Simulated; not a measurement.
Cell and atoms of amorphous Si₂₄O₄₈Ru:

```
CELL_PARAMETERS angstrom
     10.32040     0.00000     0.00000
      0.00000    10.32040     0.00000
      0.00000     0.00000    10.32040
ATOMIC_POSITIONS crystal
  Si 0.55125 0.25522 0.66785
  Si 0.19334 0.96221 0.16359
  Si 0.92490 0.79302 0.60977
  Si 0.22980 0.55344 0.92688
  Si 0.29343 0.27149 0.58188
  Si 0.58620 0.28866 0.21051
  Si 0.41669 0.70946 0.77945
  Si 0.68189 0.77788 0.79859
  Si 0.19085 0.05553 0.42619
  Si 0.83519 0.53549 0.55643
  Si 0.76285 0.29361 0.45418
  Si 0.08478 0.33029 0.80912
  Si 0.66709 0.53762 0.31262
  Si 0.39863 0.42720 0.36977
  Si 0.17061 0.45070 0.18266
  Si 0.21348 0.88452 0.67353
  Si 0.79194 0.63576 0.03733
  Si 0.06484 0.70423 0.10443
  Si 0.03629 0.20631 0.08244
  Si 0.77478 0.08202 0.13888
  Si 0.36223 0.95798 0.91226
  Si 0.88445 0.01148 0.39758
  Si 0.80439 0.41452 0.83163
  Si 0.63311 0.06292 0.87879
  O  0.26439 0.01145 0.29491
  O  0.64441 0.14391 0.20795
  O  0.09374 0.31294 0.18452
  O  0.63247 0.30307 0.53922
  O  0.12479 0.82235 0.18947
  O  0.93195 0.33265 0.77285
  O  0.58640 0.37315 0.08265
  O  0.87779 0.19985 0.10338
  O  0.42541 0.81526 0.89633
  O  0.18514 0.28116 0.69652
  O  0.30934 0.75814 0.67235
  O  0.77648 0.50989 0.70044
  O  0.24876 0.97352 0.80083
  O  0.15782 0.68714 0.97597
  O  0.22066 0.20610 0.45847
  O  0.80950 0.14657 0.43957
  O  0.84921 0.51246 0.95527
  O  0.86322 0.89103 0.49825
  O  0.05970 0.84727 0.67076
  O  0.36231 0.40519 0.52362
  O  0.30412 0.96008 0.05608
  O  0.51028 0.53783 0.33621
  O  0.26209 0.46925 0.30761
  O  0.69292 0.71640 0.94514
  O  0.24214 0.96484 0.54237
  O  0.94949 0.64544 0.55258
  O  0.06592 0.56901 0.18721
  O  0.36154 0.57825 0.84615
  O  0.45627 0.29471 0.30023
  O  0.64745 0.92972 0.79325
  O  0.65822 0.16386 0.74712
  O  0.72123 0.59969 0.17944
  O  0.47444 0.06920 0.91009
  O  0.41818 0.18121 0.62286
  O  0.08089 0.06094 0.11724
  O  0.82096 0.77166 0.72465
  O  0.09248 0.23868 0.93856
  O  0.26135 0.46334 0.05336
  O  0.87807 0.39242 0.49567
  O  0.72808 0.01607 0.00425
  O  0.12535 0.47952 0.83656
  O  0.51456 0.36444 0.77348
  O  0.56413 0.69857 0.72330
  O  0.83287 0.98231 0.24964
  O  0.91373 0.73208 0.07086
  O  0.73078 0.58890 0.44604
  O  0.70454 0.36861 0.31085
  O  0.03681 0.04318 0.40014
  Ru 0.63248 0.30004 0.90939
```

Methods: PBE, scalar-relativistic without spin-orbit coupling; r2SCAN, scalar-relativistic without spin-orbit coupling; HSE06, scalar-relativistic without spin-orbit coupling. Neutral PBE cell, which sets geometry, pressure and energy: sampling: a 2×2×2 Γ-centred mesh; Fermi-Dirac width 0.01 eV; collinear spin, started from moments on atoms; no Hubbard U, moments started parallel, and no other order was tried. Exact exchange is cut at the faces of this 10 Å cell, which leaves hybrid gaps a finite-size error.

Preparation: random packing, a CHGNet melt and quench, and a DFT relaxation. O atoms were pushed apart during the dynamics, to hinder bonds among them. The hot cell started wider than the set density and was brought back towards it in steps. It is the lowest in DFT energy of 2 quenches. It is a model cell: composition and starting density were chosen by hand, and all elements were melted together. No dispersion term was used. Cooling ran many orders faster than in experiment, which tends to leave more defects and strain. One small periodic cell is one sample of the glass; other quenches scatter about these values. The volume was held where the preparation left it. Cycles of charging lowered its energy after that relaxation.

Q: Give the pressure, the energy against reference phases and the spacing of the highest filled and lowest empty levels.

A: 
```json
{
 "Pressure on a 2×2×2 Γ-centred mesh": "0.74 GPa",
 "Largest force and stress component on that mesh (the relaxation ran on the zone centre alone)": "0.03 eV/Å and 1.8 GPa",
 "Energy relative to alpha cristobalite + hcp Ru (lowest mix at this level among the phases computed, not always the ambient ones)": "0.166 eV/atom",
 "Gap between localised states on a 2×2×2 Γ-centred mesh (PBE)": "1.35 eV",
 "Gap between localised states at the zone centre (PBE)": "1.35 eV",
 "Gap between localised states at the zone centre (r2SCAN)": "1.77 eV",
 "Gap between localised states at the zone centre (HSE06)": "3.21 eV",
 "Distance between the nearest levels spread over more than a fifth of the atoms or a third of the atoms of their main element (six at least) (PBE, zone centre)": "5.18 eV",
 "net_moment": "0.00 μB"
}
```

Q: At PBE and the zone centre, how localised are the states just below and above the Fermi level (participation number: the atoms over which a state spreads)?

A: The highest filled state is spread over 2.2 atoms' worth, largest on Ru73, with weights by element (charge in smoothed Voronoi cells) Ru 0.66, O 0.28, Si 0.06. The lowest empty state is spread over 2.6 atoms' worth, largest on Ru73, with weights by element (charge in smoothed Voronoi cells) Ru 0.61, O 0.33, Si 0.06.

At PBE the levels at both edges of the gap are localised (band-tail or defect states), and the nearest spread-out levels lie 5.2 eV apart at the zone centre.

Neighbours within Si-Si 2.60 Å, Si-O 1.96 Å, Si-Ru 2.83 Å, O-O 1.58 Å, O-Ru 2.33 Å, Ru-Ru 3.21 Å count as bonded. Two cations that share two anions don't count as bonded, nor two that share one unless they lie closer than Si-Si 2.38 Å, Si-Ru 2.75 Å, Ru-Ru 3.12 Å.

Added carriers, by PBE, scalar-relativistic without spin-orbit coupling on the zone centre alone. Charged cells keep the cell fixed and stand in a uniform background, with no image correction, at a width of 0.01 eV; where the count is odd the moment is locked at 1 μB, unless the neutral cell bore moments. Each starts from the undistorted neutral geometry alone. PBE's self-interaction favours spread-out carriers, so it can miss traps that a hybrid finds.

Q: What happens at PBE when the cell takes an extra electron and the atoms relax?

A: Relaxation lowers the charged cell by 0.64 eV. The largest moves are O66 0.26 Å, O55 0.14 Å, Si24 0.12 Å, O58 0.12 Å. The level that holds the added charge spreads over 2.5 atoms' worth, most on Ru73 (weight 0.61): a localised (trapped) carrier, which neighbours of that atom can share. No bond crosses its cut-off with a change of over 0.15 Å (metal-metal contacts aside). Made neutral again at that geometry, the cell lies +0.77 eV from the neutral start.

Q: What happens at PBE when the cell takes a hole and the atoms relax?

A: Relaxation lowers the charged cell by 0.84 eV. The largest moves are O66 0.41 Å, Ru73 0.38 Å, O55 0.37 Å, O28 0.29 Å. The level that was emptied spreads over 2.3 atoms' worth, most on Ru73 (weight 0.64): a localised (trapped) carrier, which neighbours of that atom can share. No bond crosses its cut-off with a change of over 0.15 Å (metal-metal contacts aside). Made neutral again at that geometry, the cell lies +0.87 eV from the neutral start.
